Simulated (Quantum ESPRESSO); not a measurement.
## Refining one setting for AlH₃ (Cmcm, 24 atoms in the cell)

```yaml
crystal:
  lattice:
    - [3.23395, 5.51647, 0.00000]
    - [-3.23395, 5.51647, 0.00000]
    - [0.00000, 0.00000, 6.53961]
  atoms:
    - { symbol: Al, position: [0.50000, 0.00000, 0.00000] }
    - { symbol: Al, position: [0.50000, 0.00000, 0.50000] }
    - { symbol: Al, position: [0.00000, 0.50000, 0.00000] }
    - { symbol: Al, position: [0.00000, 0.50000, 0.50000] }
    - { symbol: Al, position: [0.50000, 0.50000, 0.00000] }
    - { symbol: Al, position: [0.50000, 0.50000, 0.50000] }
    - { symbol: H, position: [0.79312, 0.41158, 0.94964] }
    - { symbol: H, position: [0.20688, 0.58842, 0.05036] }
    - { symbol: H, position: [0.20688, 0.58842, 0.44964] }
    - { symbol: H, position: [0.79312, 0.41158, 0.55036] }
    - { symbol: H, position: [0.58842, 0.20688, 0.05036] }
    - { symbol: H, position: [0.41158, 0.79312, 0.94964] }
    - { symbol: H, position: [0.41158, 0.79312, 0.55036] }
    - { symbol: H, position: [0.58842, 0.20688, 0.44964] }
    - { symbol: H, position: [0.21437, 0.21437, 0.94374] }
    - { symbol: H, position: [0.78563, 0.78563, 0.05626] }
    - { symbol: H, position: [0.78563, 0.78563, 0.44374] }
    - { symbol: H, position: [0.21437, 0.21437, 0.55626] }
    - { symbol: H, position: [0.45614, 0.45614, 0.75000] }
    - { symbol: H, position: [0.54386, 0.54386, 0.25000] }
    - { symbol: H, position: [0.99334, 0.57918, 0.75000] }
    - { symbol: H, position: [0.00666, 0.42082, 0.25000] }
    - { symbol: H, position: [0.42082, 0.00666, 0.25000] }
    - { symbol: H, position: [0.57918, 0.99334, 0.75000] }
```

Method of the run: LDA (PZ), GBRV 1.5 ultrasoft (LDA) pseudopotentials (plane waves; Quantum ESPRESSO 7.5).

The starting cell comes from a database of computed structures (which also holds hypothetical and non-ambient phases and stackings), without a prior relaxation at this level.

Held fixed: occupations = smearing; smearing = fermi-dirac; degauss = 0.00147 Ry; potentials = {Al: al_lda_v1.uspp.F.UPF, H: h_lda_v1.4.uspp.F.UPF}; K_POINTS = automatic 3 3 3 0 0 0; conv_thr = 1e-11 Ry. Moved along with it: ecutrho.

ΔF is the free energy per atom less that of the last row (80 Ry).

| ecutwfc | ΔF (meV/atom) | pressure (GPa) | largest force (eV/Å) | gap on the mesh (eV) | plane waves |
|---|---|---|---|---|---|
| 16 Ry | 39.0 | -1.78 | 0.126 | 2.606 | 1714 |
| 20 Ry | [?] | -0.59 | 0.105 | 2.605 | 2399 |
| 24 Ry | [?] | -0.13 | 0.105 | 2.605 | 3159 |
| 28 Ry | 0.69 | 0.05 | 0.105 | 2.606 | 3956 |
| 32 Ry | 0.18 | 0.10 | 0.105 | 2.606 | 4833 |
| 36 Ry | 0.08 | 0.12 | 0.105 | 2.606 | 5779 |
| 40 Ry | 0.07 | 0.12 | 0.105 | 2.606 | 6781 |
| 46 Ry | 0.05 | 0.12 | 0.105 | 2.606 | 8312 |
| 52 Ry | 0.03 | 0.12 | 0.105 | 2.606 | 9985 |
| 60 Ry | 0.02 | 0.12 | 0.105 | 2.606 | 12388 |
| 70 Ry | 0.02 | 0.12 | 0.105 | 2.606 | 15620 |
| 80 Ry | 0.00 | 0.12 | 0.105 | 2.606 | 19050 |

**Question.** Complete the blanks.

**Answer.** 
- 20 Ry, ΔF (meV/atom): 10.8
- 24 Ry, ΔF (meV/atom): 3.0
